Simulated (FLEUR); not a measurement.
A short convergence ladder for Ru (P-3m1, 2 atoms in the cell)

```
CELL_PARAMETERS angstrom
      1.35093    -2.33989     0.00000
      1.35093     2.33989     0.00000
      0.00000     0.00000     4.26716
ATOMIC_POSITIONS crystal
  Ru 0.33333 0.66667 0.26172
  Ru 0.66667 0.33333 0.75000
```

Base method: PBE, all-electron FLAPW (FLEUR), scalar-relativistic valence run with FLEUR.

Base settings: Kmax = 4.4 1/bohr; GmaxXC = 17.6 1/bohr; xcFunctional = pbe; jspins = 1; l_soc = F; mode = hist; fermiSmearingEnergy = 0.00367493 Htr; mesh (inpgen div1-3) = 5 5 3; inpgen gamma flag = false; Gmax = 17.6 1/bohr.

**The density cutoff**

Moved along: GmaxXC.

The mesh stays at the base's, so the ladder's end is converged at best in this setting alone.

Only quantities that move along the ladder and can be compared are tabulated.

| Gmax | free energy less the last step's (meV/atom) |
|---|---|
| 8.8 1/bohr | 0.69 |
| 9.8 1/bohr | -0.11 |
| 10.8 1/bohr | 0.08 |
| 12.4 1/bohr | 0.00 |
| 13.9 1/bohr | 0.00 |
| 15.2 1/bohr | 0.00 |
| 17.6 1/bohr | 0.00 |

Coarsest Gmax that holds the free energy within 0.5 meV/atom of the last step, with all finer ones: 9.8 1/bohr; the step before is off by 0.69 meV/atom.

On the base run: the starting cell has typed, rounded lattice constants, without a prior relaxation at this level. Its lattice was rescaled by up to half a per cent. One atom was moved a little off its site on purpose. Spin polarisation is off. Values depend on the basis (sphere radii, cutoffs, local orbitals), which need not be converged.
